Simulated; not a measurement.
**By hand: formation energy of LiS (P6₃/mmc) from the elements**

We look at the formation energy of LiS (P6₃/mmc) from the elements. Reaction: S (Fddd) + Li (bcc) → LiS (P6₃/mmc). The sign is products less reactants. The value is per atom of the solid.

LiS (P6₃/mmc), 8 atoms in the cell; this is a structure built by hand that this text hasn't matched to a measured one. Conventional cell: a = b = 3.8863 Å, c = 9.3752 Å, α = β = 90.00°, γ = 120.00°.

Method: PAW, neutral cells at 0 K with nuclei at rest, on structures from PBE+D3(BJ). The program runs with its default PAW set. Larger cells are relaxed from a start prepared with the learned potential CHGNet, on a coarser mesh till forces fall under 0.03 eV/Å, which some starts already meet.

Total energies of the cells in eV, at zero smearing width. They compare only within one column; the weights balance every element.

```tsv
cell	atoms	weight	PBE+D3(BJ)
LiS (P6₃/mmc)	8	+8	-4436.76644
S (Fddd)	32	−1	-28872.18943
Li (bcc)	1	−32	-204.86466
```

PBE+D3(BJ): 8 × (-4436.76644) − (-28872.18943) − 32 × (-204.86466) = -66.273 eV; dividing by 64 atoms gives -1.04 eV/atom.

What follows from the PBE+D3(BJ) value: A formula unit of LiS has 2 atoms, so it forms with -1.0355 × 2 = -2.071 eV, or -199.8 kJ/mol at 96.485 kJ/mol per eV.
